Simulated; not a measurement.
Start of a relaxation of (MgS)6/(ZnSe)6 zinc blende (001) superlattice on MgS (MgS held in this type, which need not be the stable form):

```
CELL_PARAMETERS angstrom
      4.02922     0.00000     0.00000
      0.00000     4.02922     0.00000
      0.00000     0.00000    34.39275
ATOMIC_POSITIONS crystal
  Mg 0.00000 0.00000 0.00000
  S  0.50000 0.00000 0.04142
  Mg 0.50000 0.50000 0.08284
  S  0.00000 0.50000 0.12426
  Mg 0.00000 0.00000 0.16568
  S  0.50000 0.00000 0.20710
  Mg 0.50000 0.50000 0.24852
  S  0.00000 0.50000 0.28994
  Mg 0.00000 0.00000 0.33136
  S  0.50000 0.00000 0.37278
  Mg 0.50000 0.50000 0.41420
  S  0.00000 0.50000 0.45562
  Zn 0.00000 0.00000 0.49728
  Se 0.50000 0.00000 0.53920
  Zn 0.50000 0.50000 0.58111
  Se 0.00000 0.50000 0.62302
  Zn 0.00000 0.00000 0.66494
  Se 0.50000 0.00000 0.70685
  Zn 0.50000 0.50000 0.74876
  Se 0.00000 0.50000 0.79068
  Zn 0.00000 0.00000 0.83259
  Se 0.50000 0.00000 0.87451
  Zn 0.50000 0.50000 0.91642
  Se 0.00000 0.50000 0.95833
```

Calculation: PBE (plane waves to 420 eV, PAW). Spin–orbit coupling is left out. Its k-point mesh 6×6×1, Fermi–Dirac width 0.01 eV.

Held fixed: cell quantities a, b, angles; free forces relaxed under 0.02 eV/Å.

What does it relax into, and how much energy is released?

The energy falls by 0.103 eV, and the end has space group Pmm2, which the start had and the run cannot lower.

```
CELL_PARAMETERS angstrom
      4.02922     0.00000     0.00000
      0.00000     4.02922     0.00000
      0.00000     0.00000    34.40935
ATOMIC_POSITIONS crystal
  Mg 0.00000 0.00000 0.00224
  S  0.50000 0.00000 0.04377
  Mg 0.50000 0.50000 0.08525
  S  0.00000 0.50000 0.12659
  Mg 0.00000 0.00000 0.16802
  S  0.50000 0.00000 0.20936
  Mg 0.50000 0.50000 0.25079
  S  0.00000 0.50000 0.29213
  Mg 0.00000 0.00000 0.33356
  S  0.50000 0.00000 0.37491
  Mg 0.50000 0.50000 0.41629
  S  0.00000 0.50000 0.45752
  Zn 0.00000 0.00000 0.49513
  Se 0.50000 0.00000 0.53701
  Zn 0.50000 0.50000 0.57885
  Se 0.00000 0.50000 0.62075
  Zn 0.00000 0.00000 0.66270
  Se 0.50000 0.00000 0.70459
  Zn 0.50000 0.50000 0.74654
  Se 0.00000 0.50000 0.78843
  Zn 0.00000 0.00000 0.83039
  Se 0.50000 0.00000 0.87226
  Zn 0.50000 0.50000 0.91422
  Se 0.00000 0.50000 0.95608
```
